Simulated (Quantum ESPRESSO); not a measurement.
Output of a Quantum ESPRESSO run (abridged):

```
     G-vector sticks info
     --------------------
     sticks:   dense  smooth     PW     G-vecs:    dense   smooth      PW
     Sum        3049    2419    673               110995    79231   11527

     bravais-lattice index     =            2
     lattice parameter (alat)  =      21.0316  a.u.
     unit-cell volume          =    2325.7090 (a.u.)^3
     number of atoms/cell      =           10
     number of atomic types    =            3
     number of electrons       =        82.00
     number of Kohn-Sham states=           45
     kinetic-energy cutoff     =      40.0000  Ry
     charge density cutoff     =     200.0000  Ry
     scf convergence threshold =      1.0E-09
     mixing beta               =       0.7000
     number of iterations used =            8  plain     mixing
     Exchange-correlation= SLA  PW   PSX  PSC
                           (   1   4  10   8   0   0   0)

     crystal axes: (cart. coord. in units of alat)
               a(1) = (  -0.500000   0.000000   0.500000 )
               a(2) = (   0.000000   0.500000   0.500000 )
               a(3) = (  -0.500000   0.500000   0.000000 )

     reciprocal axes: (cart. coord. in units 2 pi/alat)
               b(1) = ( -1.000000 -1.000000  1.000000 )
               b(2) = (  1.000000  1.000000  1.000000 )
               b(3) = ( -1.000000  1.000000 -1.000000 )

     ./rb_pbesol_v1.uspp.F.UPF
     Pseudo is Ultrasoft + core correction, Zval =  9.0
     Using radial grid of  881 points,  6 beta functions with:
     Q(r) pseudized with  8 coefficients,  rinner =    1.900   1.900   1.900
                                                       1.900   1.900

     ./in_pbesol_v1.4.uspp.F.UPF
     Pseudo is Ultrasoft + core correction, Zval = 13.0
     Using radial grid of  889 points,  6 beta functions with:
     Q(r) pseudized with  6 coefficients,  rinner =    1.400   1.400   1.400
   [... lines left out ...]
         3        Rb     tau(   3) = (  0.5000000  0.5000000  0.5000000  )
         4        In     tau(   4) = (  0.0000000  0.0000000  0.0000000  )
         5        Cl     tau(   5) = (  0.7740800  0.2259200  0.2259200  )
         6        Cl     tau(   6) = (  0.2259200  0.7740800  0.7740800  )
         7        Cl     tau(   7) = (  0.2259200  0.7740800  0.2259200  )
         8        Cl     tau(   8) = (  0.7740800  0.2259200  0.7740800  )
         9        Cl     tau(   9) = (  0.2259200  0.2259200  0.7740800  )
        10        Cl     tau(  10) = (  0.7740800  0.7740800  0.2259200  )

     number of k points=     3
                       cart. coord. in units 2pi/alat
        k(    1) = (   0.0000000   0.0000000   0.0000000), wk =   0.2500000
        k(    2) = (   0.5000000  -0.5000000   0.5000000), wk =   1.0000000
        k(    3) = (   0.0000000  -1.0000000   0.0000000), wk =   0.7500000

     Dense  grid:   110995 G-vectors     FFT dimensions: (  72,  72,  72)

     Smooth grid:    79231 G-vectors     FFT dimensions: (  60,  60,  60)

     Initial potential from superposition of free atoms

     starting charge      78.9827, renormalised to      82.0000

     negative rho (up, down):  3.127E-01 0.000E+00
     Self-consistent Calculation

     iteration #  1     ecut=    40.00 Ry     beta= 0.70
     Davidson diagonalization with overlap

---- Real-time Memory Report at c_bands before calling an iterative solver
           407 MiB given to the printing process from OS
           133 MiB allocation reported by mallinfo(arena+hblkhd)
------------------
     ethr =  1.00E-02,  avg # of iterations =  3.7

     Threshold (ethr) on eigenvalues was too large:
     Diagonalizing with lowered threshold

     Davidson diagonalization with overlap

---- Real-time Memory Report at c_bands before calling an iterative solver
           469 MiB given to the printing process from OS
           159 MiB allocation reported by mallinfo(arena+hblkhd)
------------------
     ethr =  8.21E-04,  avg # of iterations =  1.7

     negative rho (up, down):  2.974E-01 0.000E+00

     total energy              =    -492.70951879 Ry
     estimated scf accuracy    <       0.70890282 Ry

     iteration #  2     ecut=    40.00 Ry     beta= 0.70
     Davidson diagonalization with overlap

   [... lines left out ...]
     estimated scf accuracy    <       0.00428700 Ry

   [... 6 blocks of this kind left out ...]

     iteration # 10     ecut=    40.00 Ry     beta= 0.70
     Davidson diagonalization with overlap

---- Real-time Memory Report at c_bands before calling an iterative solver
           506 MiB given to the printing process from OS
           198 MiB allocation reported by mallinfo(arena+hblkhd)
------------------
     ethr =  7.20E-11,  avg # of iterations =  2.7

     negative rho (up, down):  2.987E-01 0.000E+00

     total energy              =    -492.95284817 Ry
     estimated scf accuracy    <          6.3E-09 Ry

     iteration # 11     ecut=    40.00 Ry     beta= 0.70
     Davidson diagonalization with overlap

---- Real-time Memory Report at c_bands before calling an iterative solver
           506 MiB given to the printing process from OS
           198 MiB allocation reported by mallinfo(arena+hblkhd)
------------------
     ethr =  7.67E-12,  avg # of iterations =  3.3

     negative rho (up, down):  2.987E-01 0.000E+00
     End of self-consistent calculation

          k = 0.0000 0.0000 0.0000 (  9841 PWs)   bands (ev):

   -23.7566 -23.7557 -22.8093 -12.2941 -12.2941 -12.0432 -11.6037 -11.6037
   -11.6037 -11.2979 -11.2979 -11.2979 -10.4456 -10.4456  -7.8272  -7.8272
    -7.8272  -7.8134  -7.8134  -7.8134  -7.0097  -7.0097  -7.0097  -3.3736
    -1.0198  -1.0198  -1.0198  -0.2716  -0.2716  -0.2716   0.4816   0.4816
     0.5845   0.5845   0.5845   0.6951   0.6951   0.6951   1.1107   1.1107
     1.1107   4.7625   6.1589   7.9193   7.9201

     occupation numbers
     1.0000   1.0000   1.0000   1.0000   1.0000   1.0000   1.0000   1.0000
     1.0000   1.0000   1.0000   1.0000   1.0000   1.0000   1.0000   1.0000
     1.0000   1.0000   1.0000   1.0000   1.0000   1.0000   1.0000   1.0000
     1.0000   1.0000   1.0000   1.0000   1.0000   1.0000   1.0000   1.0000
     1.0000   1.0000   1.0000   1.0000   1.0000   1.0000   1.0000   1.0000
     1.0000   0.0000   0.0000   0.0000   0.0000

          k = 0.5000-0.5000 0.5000 (  9906 PWs)   bands (ev):

   -23.7562 -23.7562 -22.8093 -12.3102 -12.3102 -12.0520 -11.5970 -11.5571
   -11.5571 -11.2980 -11.2980 -11.2978 -10.4966 -10.4966  -7.8162  -7.8162
    -7.8148  -7.8148  -7.8062  -7.8052  -7.0635  -6.9706  -6.9706  -3.0715
    -1.3400  -1.1362  -1.1362  -0.1955  -0.0942  -0.0942   0.2181   0.3172
     0.3172   0.6641   0.6641   0.6878   0.6894   0.6894   0.9700   0.9700
     0.9885   5.6282   7.1365   7.1689   7.8835

     occupation numbers
     1.0000   1.0000   1.0000   1.0000   1.0000   1.0000   1.0000   1.0000
     1.0000   1.0000   1.0000   1.0000   1.0000   1.0000   1.0000   1.0000
     1.0000   1.0000   1.0000   1.0000   1.0000   1.0000   1.0000   1.0000
     1.0000   1.0000   1.0000   1.0000   1.0000   1.0000   1.0000   1.0000
     1.0000   1.0000   1.0000   1.0000   1.0000   1.0000   1.0000   1.0000
     1.0000   0.0000   0.0000   0.0000   0.0000

          k = 0.0000-1.0000 0.0000 (  9922 PWs)   bands (ev):

   -23.7563 -23.7560 -22.8093 -12.3058 -12.2932 -12.0176 -11.6099 -11.6099
   -11.6094 -11.2980 -11.2980 -11.2979 -10.4729 -10.4443  -7.8157  -7.8157
   [... lines left out ...]
     highest occupied, lowest unoccupied level (ev):     1.1107    4.7625
!    total energy              =    -492.95284817 Ry
   [... lines left out ...]
     ewald contribution        =    -291.46743845 Ry

     convergence has been achieved in  11 iterations

     negative rho (up, down):  2.987E-01 0.000E+00

     Forces acting on atoms (cartesian axes, Ry/au):

     atom    1 type  1   force =     0.00000000    0.00000000    0.00000000
     atom    2 type  1   force =     0.00000000    0.00000000    0.00000000
     atom    3 type  1   force =     0.00000000    0.00000000    0.00000000
     atom    4 type  2   force =     0.00000000    0.00000000    0.00000000
     atom    5 type  3   force =    -0.00000000   -0.00134722   -0.00000000
     atom    6 type  3   force =     0.00000000    0.00134722    0.00000000
     atom    7 type  3   force =     0.00134722    0.00000000   -0.00000000
     atom    8 type  3   force =    -0.00134722    0.00000000    0.00000000
     atom    9 type  3   force =     0.00000000    0.00000000   -0.00134722
     atom   10 type  3   force =    -0.00000000   -0.00000000    0.00134722

     Total force =     0.003300     Total SCF correction =     0.000069

     negative rho (up, down):  2.987E-01 0.000E+00
          total   stress  (Ry/bohr**3)                   (kbar)     P=       -4.94
  -0.00003358  -0.00000000  -0.00000000           -4.94       -0.00       -0.00
  -0.00000000  -0.00003358   0.00000000           -0.00       -4.94        0.00
  -0.00000000   0.00000000  -0.00003358           -0.00        0.00       -4.94

   JOB DONE.
```

### Question
What input produced this log?

### Answer
Other spellings and defaults could give the same log, and not every line can be read from it. The input that was run (DFT, PBEsol, plane waves, GBRV 1.5 ultrasoft (PBESOL) pseudopotentials):

```fortran
&control
   calculation = 'scf'
   prefix = 'scf'
   outdir = './work'
   pseudo_dir = './'
   verbosity = 'high'
   tprnfor = .true.
   tstress = .true.
/
&system
   ibrav = 2
   celldm(1) = 21.0315746232
   nat = 10
   ntyp = 3
   ecutwfc = 40
   ecutrho = 200
   occupations = 'fixed'
   nbnd = 45
/
&electrons
   conv_thr = 1.0d-9
/
ATOMIC_SPECIES
Rb    85.4678  rb_pbesol_v1.uspp.F.UPF
In   114.8180  in_pbesol_v1.4.uspp.F.UPF
Cl    35.4500  cl_pbesol_v1.4.uspp.F.UPF
ATOMIC_POSITIONS angstrom
Rb   -8.3470725000    8.3470725000    8.3470725000
Rb   -2.7823575000    2.7823575000    2.7823575000
Rb   -5.5647150000    5.5647150000    5.5647150000
In    0.0000000000    0.0000000000    0.0000000000
Cl   -5.5647150000    2.5143608256    5.5647150000
Cl   -5.5647150000    8.6150691744    5.5647150000
Cl   -2.5143608256    5.5647150000    5.5647150000
Cl   -8.6150691744    5.5647150000    5.5647150000
Cl   -5.5647150000    5.5647150000    2.5143608256
Cl   -5.5647150000    5.5647150000    8.6150691744
K_POINTS automatic
2 2 2  0 0 0
```

The starting cell comes from a database of computed structures (which also holds hypothetical and non-ambient phases and stackings), without a prior relaxation at this level.
